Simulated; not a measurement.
Base system: LiF in the rock salt structure (space group Fm-3m, No. 225; a = 4.068 Å). Axes: x, y, z lie along the cube axes.

Calculations: Kohn–Sham DFT with the PBE functional, run with PAW and 420 eV plane waves, no spin-orbit coupling.

A first run, uniaxial strain ε_xx = +2.14 %, gives secant values C11 ≈ 95 GPa and C12 ≈ 44 GPa from its stress. A second run applies isotropic strain +1.34 %.

What does linear elasticity predict for the bulk modulus −ΔP/(ΔV/V₀) in the second run, and what does the run give?

Linear elasticity: (C11 + 2 C12)/3 = 61 GPa. The run gives 61 GPa; any difference comes from nonlinear terms at these strains and numerical noise.

No phonon test of stability was made.
